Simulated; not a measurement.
A computed series for InPd: response to strain

Consider InPd in the CsCl type structure (space group Pm-3m, No. 221; a = 3.306 Å; relaxed with 0.1 eV smearing). Axes: x, y, z lie along the cube axes.

Strains are applied to the cell and any free atomic positions relax.

Computed with an electronic-structure code, PBE, PAW, cutoff 420 eV, spin-orbit coupling left out.

Notes on the quantities. energy relative to the base: free energy F.

| uniaxial strain ε_zz (%) | energy relative to the base (meV/atom) |
|---|---|
| 0 | 0.0 |
| 0.5 | 0.2 |
| 1 | 0.7 |
| 1.5 | 1.5 |
| 2 | 2.7 |
| 2.5 | ? |
| 3 | 6.0 |

### Question
Fit ΔE = Aε² + Bε³ (ε in %) to the rows shown and predict the withheld row.

### Answer
Least squares on the printed values gives A = 0.688 and B = -0.0070 meV/atom (largest residual 0.0 meV/atom); this predicts 4.2 meV/atom, and the run gives 4.2 meV/atom, in agreement.

No phonon test of stability was made. The final runs are not spin-polarised.
